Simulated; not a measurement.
AlSb (F-43m) under hydrostatic pressure: hole conductivity mass by r2SCAN with spin-orbit coupling, rigid bands (plane waves, PAW). The unloaded cell, whose axes the loads refer to:

```
AlSb
1.0
    0.00000     3.08868     3.08868
    3.08868     0.00000     3.08868
    3.08868     3.08868     0.00000
Al Sb
1 1
Direct
  0.00000   0.00000   0.00000
  0.75000   0.75000   0.75000
```

```tsv
hydrostatic pressure (GPa)	volume per atom (Å³)	hole conductivity mass (mₑ)
-2	30.64	0.404
0	29.47	0.393
2	28.50	0.384
5	27.31	?
10	25.76	0.360
```

Problem. Fit a straight line to ln(hole conductivity mass) against the load over the rows given, and predict the row at 5 GPa.

Solution. The means are x̄ = 2.500 GPa and ȳ = -0.9548; Σ(x − x̄)(y − ȳ) = -0.7704 and Σ(x − x̄)² = 83.00, so the slope is -0.928 % per GPa, and the rows given lie within 0.70 % of the line. At 5 GPa the line gives 0.376 mₑ; the calculation gives 0.373 mₑ, 0.82 % from it.

Masses are for dilute carriers at 300 K, harmonic means over directions unless an axis is named. Stresses and pressures are the targets of the relaxation. The structure type is held at every load. Geometry: cell and atoms relaxed with r2SCAN.
